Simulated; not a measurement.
MgCl2 (R-3m, No. 166) was calculated with PBE-D4 (PAW).

Numerical settings: plane-wave cutoff 500 eV, 12×12×12 k mesh, gaussian smearing 0.02 eV, scalar-relativistic PAW data made under PBE.

Cell (relaxed at this level):

```yaml
crystal:
  lattice:
    - [1.81695, 1.04902, 5.92350]
    - [-1.81695, 1.04902, 5.92350]
    - [0.00000, -2.09804, 5.92350]
  atoms:
    - { symbol: Mg, position: [0.00000, 0.00000, 0.00000] }
    - { symbol: Cl, position: [0.25601, 0.25601, 0.25601] }
    - { symbol: Cl, position: [0.74399, 0.74399, 0.74399] }
```

Give the computed band gap.


* **band gap**: 5.55 eV (on the SCF k mesh)

Measured, for comparison: band gap 7.5 eV (temperature not stated, no zero-point or thermal correction; as tabulated in Aguado et al. (1999), arXiv:cond-mat/9901145). Computed (rounded) less measured: band gap -1.95 eV.

Note: the relaxation could not lower the start's symmetry, so the cell can be a saddle point above a distorted one.

The computed numbers hold no vibrational or temperature effects.
